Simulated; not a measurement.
A computed series for Nb: response to strain

Start from Nb in the bcc (W type) structure (space group Im-3m, No. 229; a = 3.3045 Å; relaxed with 0.1 eV smearing).

Strains are applied to the cell and any free atomic positions relax.

All numbers come from plane-wave PAW DFT at the r2SCAN level (unnamed code 500 eV), no SOC.

Candidates:
(a) isotropic strain +1.00 %
(b) isotropic strain +0.50 %
(c) isotropic strain +1.50 %

Notes on the quantities. energy relative to the base: free energy F.

### Question
Order them by energy relative to the base, lowest first, and estimate each energy in meV/atom.

### Answer
(b) isotropic strain +0.50 % (+2.2 meV/atom), (a) isotropic strain +1.00 % (+8.6 meV/atom), (c) isotropic strain +1.50 % (+19 meV/atom)

Whether these cells are dynamically stable was not tested. All final runs are without spin polarisation.
